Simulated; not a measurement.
# By hand: formation energy of ZrCl4 (P2/c) from the elements

Subject: the formation energy of ZrCl4 (P2/c) from the elements. Reaction: Zr (hcp) + 2 Cl2 (gas) → ZrCl4 (P2/c). Negative: the products are lower in energy. The value is per atom of the solid.

ZrCl4 (P2/c), 10 atoms in the cell. Conventional cell: a = 6.3486 Å, b = 7.4489 Å, c = 6.2149 Å, α = 90.00°, β = 108.59°, γ = 90.00°.

Method: PAW, neutral cells at 0 K with nuclei at rest, on structures from PBE+D3(BJ). The program runs with its default PAW set. Other levels take these structures. The lattices are those relaxed with PBE+D3(BJ), so at other levels the solids can be strained. A dispersion term (D3(BJ), or D4 for r2SCAN) was computed beside these levels and is taken off wherever the name lacks it.

Total energies of the cells in eV, at zero smearing width. They compare only within one column; the weights balance every element.

```tsv
cell	atoms	weight	r2SCAN
ZrCl4 (P2/c)	10	+1	-17079.22526
Zr (hcp)	2	−1	-8390.01412
Cl2 (gas)	2	−4	-2167.03333
```

r2SCAN: (-17079.22526) − (-8390.01412) − 4 × (-2167.03333) = -21.078 eV; dividing by 10 atoms gives -2.11 eV/atom.

What follows from the r2SCAN value: A formula unit of ZrCl4 has 5 atoms, so it forms with -2.1078 × 5 = -10.539 eV, or -1016.9 kJ/mol at 96.485 kJ/mol per eV.
